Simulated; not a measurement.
System: spinel HgCr2O4. Method: PBE-D4 (plane waves, PAW).

Settings: plane-wave cutoff 520 eV, 8×8×8 k mesh, Fermi–Dirac smearing 0.01 eV, spin-polarised with parallel moments, scalar-relativistic PAW data made under PBE.

A third-order Birch–Murnaghan fit to the energies gives V0 = 11.755 Å³/atom, B0 = 169 GPa, B′ = 4.6.

```json
[
 {"V (Å³/atom)": "11.284", "P (GPa)": "[?]"},
 {"V (Å³/atom)": "11.519", "P (GPa)": "[?]"},
 {"V (Å³/atom)": "11.754", "P (GPa)": "0.01"},
 {"V (Å³/atom)": "11.989", "P (GPa)": "[?]"},
 {"V (Å³/atom)": "12.224", "P (GPa)": "[?]"}
]
```

Question: Estimate the withheld pressures from this fit; the answers are the runs' own values.

Answer: 
- 11.284, P (GPa): 7.58
- 11.519, P (GPa): 3.58
- 11.989, P (GPa): -3.18
- 12.224, P (GPa): -6.03

The formula P = (3/2) B0 (x^(7/3) − x^(5/3)) [1 + (3/4)(B′ − 4)(x^(2/3) − 1)] with x = V0/V meets the computed pressures within 0.02 GPa when these rounded values are put in.

Note: the magnetic order was assumed, not searched for or taken from measurement; functionals without U or exact exchange can leave correlated insulators metallic, so the missing gap need not be real.

Spin–orbit coupling is not included; it can open a gap where bands touch, and shift volumes and moduli.

Computed values are for the static lattice.

The program is a code for electronic structure.
